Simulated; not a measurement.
Partial pair distribution functions of a relaxed model of amorphous Zr$_{36}$O$_{72}$, broadened by 0.06 Å; density 5.28 g/cm³. The numbers are results of PBE, scalar-relativistic without spin-orbit coupling (plane waves to 420 eV, PAW), not measurements.

Preparation: random packing, a CHGNet melt and quench, and a DFT relaxation. O atoms were pushed apart under 1.9 Å during the dynamics, to hinder bonds among them. The hot cell started wider than the set density and was brought back towards it in steps. It is the lowest in DFT energy of 4 quenches. It is a model cell: composition and starting density were chosen by hand, and all elements were melted together. No dispersion term was used. A short ab initio anneal came between quench and relaxation. Its density started from a set value of 5.32 and ended at 5.28 g/cm³. The simulated quench (nominally 240 K/ps over its main leg) is rapid and tends to freeze in more defects than a deposited or slowly cooled glass has. Values belong to this one cell and scatter from quench to quench. The volume was free in the relaxation, at fixed shape. Stress components on the final sampling reach 0.8 GPa.

```tsv
r (Å)	g Zr-O	g Zr-Zr	g O-O
1.75	0.01	0.00	0.00
1.85	0.21	0.00	0.00
1.95	1.84	0.00	0.00
2.05	6.38	0.00	0.00
2.15	7.28	0.00	0.00
2.25	3.59	0.00	0.01
2.35	1.13	0.00	0.17
2.45	0.37	0.00	0.84
2.55	0.30	0.00	1.83
2.65	0.18	0.00	2.38
2.75	0.16	0.00	2.28
2.85	0.17	0.00	2.12
2.95	0.07	0.00	1.93
3.05	0.10	0.15	1.78
3.15	0.12	0.92	1.57
3.25	0.23	2.15	1.22
3.35	0.43	3.25	1.02
3.45	0.49	3.47	0.73
3.55	0.44	1.99	0.76
3.65	0.68	1.31	0.85
3.75	0.97	1.62	0.70
3.85	1.21	2.27	0.70
3.95	1.11	2.28	0.82
4.05	1.14	1.52	1.15
4.15	1.22	0.88	1.11
4.25	1.20	0.58	0.91
4.35	1.37	0.36	0.67
4.45	1.59	0.36	0.55
4.55	1.79	0.67	0.64
4.65	1.66	0.62	0.68
4.75	1.27	0.55	0.64
4.85	1.30	0.75	0.84
4.95	1.27	0.76	0.84
5.05	0.98	0.47	1.13
5.15	0.79	0.35	1.25
5.25	0.73	0.78	1.29
5.35	0.76	0.91	1.26
5.45	0.84	0.99	1.22
5.55	0.92	1.14	1.20
```

Within 2.92 Å each Zr has 6.56 O neighbours on average.
